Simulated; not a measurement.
**ReB2 (P6₃/mmc, No. 194): properties by level of theory**

```tsv
level (code)	equilibrium lattice constant a (Å)	lattice parameter c (Å)
PBE-D4	2.888	7.458
r²SCAN-D4	2.895	7.449
r²SCAN+rVV10	…	7.458
```

**Question.** Some entries are withheld; supply them.

**Answer.** 
- r²SCAN+rVV10, equilibrium lattice constant a (Å): 2.897

The program's density-functional and Hartree–Fock values are scalar-relativistic unless marked +SOC, with PAW data made under PBE.

Static lattice: no zero-point or thermal effects.
